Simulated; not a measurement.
WRu (P-6m2, No. 187; start mp-1219476), treated with r²SCAN (PAW).

Input file:

Input:
```yaml
crystal:
  lattice:
    - [2.7848660055, 0.0, 0.0]
    - [-1.3924330028, 2.4117647069, 0.0]
    - [0.0, 0.0, 4.4700077498]
  atoms:
    - { symbol: Ru, position: [0.0, 0.0, 0.5] }
    - { symbol: W, position: [0.6666666667, 0.3333333333, 0.0] }
basis:
  ecutwfc: 560
  ecutrho_ratio: 4
  xc_grid: 3
kpoints:
  mp_grid: { grid: [24, 24, 12] }
hamiltonian:
  xc: r2scan
  dispersion: none
  pseudopotentials: { kind: paw }
scf:
  occupations: { method: fermi_dirac, width: 0.05 }
output:
  forces: true
  stress: true
  eigenvalues: true
relax:
  f_tol: 0.004
  escape_saddle: false
  max_steps: 80
  cell: { stress_tol: 0.02, fix: [volume] }
```

From the output:

```
Relaxation: its limit of steps is 80 (relax.max_steps)
Crystal: 2 atoms, lattice volume = 30.023 Å³
Basis set: ecut = 560 eV, 941 PW (Γ), exchange–correlation on 72×72×108 points (27 copies of the dense FFT grid, shifted against one another)
Bands: 19, of which v1, the nominal top of the filled ones, is band 15 counted from 1 (14 counted from 0)
Symmetry: 12 space group operations
Space group: P-6m2 (ITA 187), of the structure as read, at distance tolerance 3.1e-5 Å
k-points: 427 of 6912 (time reversal used)
Functional: x = r2scan, c = r2scan; τ floored in thin density (d = 2e-4 eV/Å³)
SCF iter   1: F=—  HF=-16287.716930 eV  |F-HF|=—  |Δ(HF+E_count)|=         —  Δρ=1.45e-2  dr2=6.00e-2  dr2_τ=5.61e-2
SCF iter   2: F=—  HF=-16287.740996 eV  |F-HF|=—  |Δ(HF+E_count)|=   2.41e-2  Δρ=8.29e-3  dr2=1.72e-2  dr2_τ=2.37e-3
  ...
SCF 1 converged in 8 iterations: F = -16287.741858 eV  dr2 = 9.11e-9
Crystal: 2 atoms, lattice volume = 30.023 Å³
Initial density: handed on by an earlier stage of this run
SCF 2 converged in 5 iterations: F = -16287.741857 eV  dr2 = 1.40e-9
Crystal: 2 atoms, lattice volume = 30.023 Å³
SCF 3 converged in 7 iterations: F = -16287.741861 eV  dr2 = 1.84e-12
Crystal: 2 atoms, lattice volume = 30.023 Å³
SCF iter   4: F=—  HF=-16287.741861 eV  |F-HF|=—  |Δ(HF+E_count)|=  1.27e-11  Δρ=2.86e-7  dr2=1.41e-11  dr2_τ=4.73e-12
SCF iter   5: F=-16287.741861 eV  HF=-16287.741861 eV  |F-HF|=0.00e0  |Δ(HF+E_count)|=    0.00e0  Δρ=1.10e-7  dr2=9.40e-13  dr2_τ=1.02e-12
SCF 4 converged in 5 iterations: F = -16287.741861 eV  dr2 = 9.40e-13
SCF converged after 5 iterations
Free energy (F): -16287.741861 eV
Internal energy: -16287.728759 eV  (E = F + TS)
E sigma→0 (E₀):  -16287.735310 eV
Fermi energy:    21.900975 eV
--- Forces (eV/Å), atoms counted from 1 ---
  atom   1  Ru     0.00000000     0.00000000    -0.00000000
  atom   2  W     -0.00000000    -0.00000000    -0.00000000
--- Stress (GPa, compression-positive) ---
       -6.052045       0.000000      -0.000000
        0.000000      -6.052045       0.000000
       -0.000000       0.000000      -6.052384
  P = ⅓ Tr σ = -6.0522 GPa (-60.522 kbar)
```

The cell is one volume of an energy–volume scan, off the minimum.

The PAW data were made under PBE.

Note: the run has no spin polarisation, so it can have missed a magnetic state. Note: the relaxation could not lower the start's symmetry, so the cell can be a saddle point above a distorted one.

Cost on a shared machine: roughly 2.2 core-minutes.

A start named mp-… is a Materials Project structure, which can be a computed phase never made.

The program is a first-principles code.
